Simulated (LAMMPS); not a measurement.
Pressure dependence of liquid Ni at 2250 K, from the melt.

Computed with classical MD, pair style meam, file MoCoNiVFeAlCr_2nn.meam (LAMMPS).

```tsv
P (GPa)	state	volume	coordination number	self-diffusion coefficient of Ni (not corrected for cell size)	viscosity
0	liquid	13.335 ± 0.006 Å³/atom	11.7 (counted to 3.34 Å)	(6.2 ± 0.2) × 10^-5 cm²/s	-
2	liquid	12.932 ± 0.005 Å³/atom	11.8 (counted to 3.30 Å)	(5.5 ± 0.2) × 10^-5 cm²/s	3.7 ± 0.4 mPa s
5	liquid	12.476 ± 0.003 Å³/atom	12.1 (counted to 3.30 Å)	(4.40 ± 0.08) × 10^-5 cm²/s	4.1 ± 0.7 mPa s
```

Caution (rows 2; 5): a run this short can hold a crystal over, or a liquid under, the potential's own melting point, which these runs don't give.

Estimate the liquid's isothermal bulk modulus at zero pressure. A parabola P(ln V) through the three points gives −dP/d ln V = 57 GPa at zero pressure.

States go by the mean squared displacement: a species diffuses where it passes 1.5 Å², still rises and gives D over 1e-6 cm²/s; a crystal has left its structure where atoms lie 0.35 Å off their sites on average or a cubic box changes its shape by 3 %, or the axial ratios of another lie 8 % off the starting cell's, which the potential's own relaxation can also do.

Errors of D are the spread over four groups of atoms in one short run; a floor of about 5 %, a picked value, is safer.

Errors shown are sampling errors alone.
